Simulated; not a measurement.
ZnCu2SnSe4: response to strain

Base system: ZnCu₂SnSe₄ (space group I-4, No. 82; a = 5.764 Å, c = 11.526 Å). Axes: x, y, z lie along a, b, c of the conventional cell.

Strains are applied to the cell and any free atomic positions relax; under biaxial strain the out-of-plane vector relaxes too.

Calculations: PBE (PAW; 420 eV plane waves; scalar-relativistic without spin-orbit coupling).

Candidates:
(a) tensor shear ε_xy = +2.94 %
(b) biaxial strain −1.08 %, plane normal [001], relaxed out of plane
(c) isotropic strain +1.37 %
(d) biaxial strain +0.45 %, plane normal [001], relaxed out of plane

Notes on the quantities. energy relative to the base: free energy F.

Question: Order them by energy relative to the base, lowest first.

Answer: (d) biaxial strain +0.45 %, plane normal [001], relaxed out of plane (+0.2 meV/atom), (b) biaxial strain −1.08 %, plane normal [001], relaxed out of plane (+1.2 meV/atom), (c) isotropic strain +1.37 % (+6.7 meV/atom), (a) tensor shear ε_xy = +2.94 % (+8.7 meV/atom)

The mesh was chosen for an insulator and is coarse for the gapless case. Whether these cells are dynamically stable was not tested. The final runs are not spin-polarised.
